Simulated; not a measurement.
Base system: AlN in the zinc blende structure (space group F-43m, No. 216; a = 4.403 Å). Axes: x, y, z lie along the cube axes.

Level of theory: PBE, no spin-orbit coupling.

Strains are applied to the cell and any free atomic positions relax; under biaxial strain the out-of-plane vector relaxes too.

One change was made to it. Results:

| quantity | base | after |
|---|---|---|
| pressure (mean of the normal stresses, compression positive) | 0.00 GPa | -2.46 GPa |
| electron mass | 0.53 mₑ along k, 0.33 mₑ across (at X) | 0.52 mₑ along k, 0.33 mₑ across (at X) |

Which of these changes matches the shifts?
A) biaxial strain +1.21 %, plane normal [001], relaxed out of plane
B) biaxial strain +2.21 %, plane normal [001], relaxed out of plane
C) uniaxial strain ε_yy = −1.47 %
D) isotropic strain −1.26 %
E) uniaxial strain ε_yy = +1.31 %

E, uniaxial strain ε_yy = +1.31 %. For comparison, the electron mass in the other runs: uniaxial strain ε_yy = −1.47 % gives 0.50 mₑ along k, 0.33 mₑ across (at X); isotropic strain −1.26 % gives 0.52 mₑ along k, 0.32 mₑ across (at X); biaxial strain +1.21 %, plane normal [001], relaxed out of plane gives 0.52 mₑ along k, 0.34 mₑ across (at X); biaxial strain +2.21 %, plane normal [001], relaxed out of plane gives 0.48 mₑ along k, 0.35 mₑ across (at X).

The levels and masses belong to the bands next to the band gap. Effective masses come from finite differences of ±0.01 Å⁻¹. Along k means along the line from Γ to the band edge. Stability against distortions was not tested. This is not the structure that AlN has at room temperature and ambient pressure.
